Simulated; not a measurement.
**Si interstitial (4H silicon carbide host)**

All values below come from PBE, PAW (plane waves to 420 eV). Cell: 96 sites, 3×2×1; final energies on a 2×2×2 shifted mesh. Site at the start: void with 4C nearest. Charged cells carry a point-charge image correction with potential alignment at far atoms. Dielectric constants: PBE linear response of the host. Host gap at this level: 2.23 eV. A cell of this size leaves errors of a few tenths of an eV. Levels are measured in PBE's own, too narrow, gap. Spin–orbit coupling is left out. Each state is the lowest found from its start.

Formation energies E_f are given with the Fermi level at the valence-band maximum. Chemical conditions: C-rich (Δμ(Si) = -0.41 eV; only phases computed here count, gases as isolated molecules at 0 K); Si-rich (Δμ(Si) = 0.00 eV; only phases computed here count, gases as isolated molecules at 0 K). Reference phases: Si: silicon.

The name describes the start; the neighbours show where the added atom ended.

| charge | moment (μB) | largest move off a lattice site (Å) | neighbours of the added atom at the end (Å) | image correction with alignment (eV) | E_f, C-rich (eV) | E_f, Si-rich (eV) |
|---|---|---|---|---|---|---|
| +4 | not spin-polarised | 0.22 | C 1.84, C 1.84, C 1.84, C 1.84 | 3.55 | 5.00 | 4.59 |
| +2* | not spin-polarised | 0.22 | C 1.83, C 1.85, C 1.85, C 1.86 | – | – | – |
| +1* | 1.0 | 0.21 | C 1.83, C 1.86, C 1.86, C 1.86 | – | – | – |
| 0* | not spin-polarised | 0.21 | C 1.84, C 1.87, C 1.87, C 1.87 | – | – | – |

* At this level the carrier isn't localised at the defect: at charge +2 electrons occupy the conduction band; at charge +1 electrons occupy the conduction band; at charge 0 electrons occupy the conduction band. Such a state is shallow or no state of the defect, and this cell gives it no level.

No other site or start that was run ended lower by more than 0.1 eV.

Flagged in the runs: a host whose relaxation on this sampling wasn't shown to rest.
